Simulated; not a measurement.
Base system: Ni in the hcp (Mg type) structure (space group P6_3/mmc, No. 194; a = 2.450 Å, c = 4.014 Å; ferromagnetic; relaxed with 0.1 eV smearing).

Computed with PBEsol/PAW, scalar-relativistic without spin-orbit coupling, earlier PAW set.

Base values:

```
Quantity              Result
-------------------  -------
Band gap                zero
Pressure             0.0 GPa
Largest site moment  0.65 μB
```

Now apply this change: the cell is scaled by 1.0289 in all directions, atoms relaxed at fixed cell.

Question: Predict the new energy relative to the base.

Answer: The energy rises by 50 meV/atom.

Question: Estimate the effect on the band gap.

Answer: The band gap remains zero.

Question: What happens to the pressure?

Answer: The pressure (mean of the normal stresses, compression positive) goes from zero to -15.7 GPa.

Question: Estimate the effect on the largest site moment.

Answer: The largest site moment is nearly the same (0.65 μB against 0.69 μB).

Other magnetic orders, which the real material may have, were not ruled out. The cells carry an imposed strain or load. Stability against distortions was not tested. This is not the structure that Ni has at room temperature and ambient pressure.
